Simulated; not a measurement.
Starting structure for the (321) surface of bcc V in its 1x1 cell, outermost plane spacing 0.80 Å in the ideal cut.

```
CELL_PARAMETERS angstrom
      2.59563     0.00000     0.00000
     -0.86521     6.47464     0.00000
      0.00000     0.00000    26.50000
ATOMIC_POSITIONS crystal
  V  0.78571 0.35714 0.30352
  V  0.57143 0.71429 0.33375
  V  0.35714 0.07143 0.36398
  V  0.14286 0.42857 0.39420
  V  0.92857 0.78571 0.42443
  V  0.71429 0.14286 0.45466
  V  0.50000 0.50000 0.48489
  V  0.28571 0.85714 0.51511
  V  0.07143 0.21429 0.54534
  V  0.85714 0.57143 0.57557
  V  0.64286 0.92857 0.60580
  V  0.42857 0.28571 0.63602
  V  0.21429 0.64286 0.66625
  V  0.00000 0.00000 0.69648
```

Level of theory: PBE (plane waves to 420 eV, PAW).

Set-up: 14 atoms, 10.4 Å thick at the start (thin: gaps and levels are the slab's own); mesh 14x6x1; 0.1 eV smearing; dipole correction on; all atoms relaxed; held to the start's symmetry, so lower structures may exist; no spin, no spin-orbit, no U.

**Question.** Which atoms move most when this structure relaxes, how far, and what energy is gained?

**Answer.** the energy falls by 0.29 eV. Moves over a fifth of the largest (Å, atoms counted from 1):

```tsv
atom	Δx	Δy	Δz
V1	0.03	0.02	0.24
V14	-0.03	-0.02	-0.24
V2	0.04	-0.06	0.05
V13	-0.04	0.06	-0.05
```

Path of the relaxation:

| step | E − E_final (eV) | largest force component (eV/Å) |
|---|---|---|
| 1 | 0.287 | 1.087 |
| 2 | 0.041 | 0.229 |
| 3 | 0.003 | 0.051 |
| 4 | 0.000 | 0.020 |
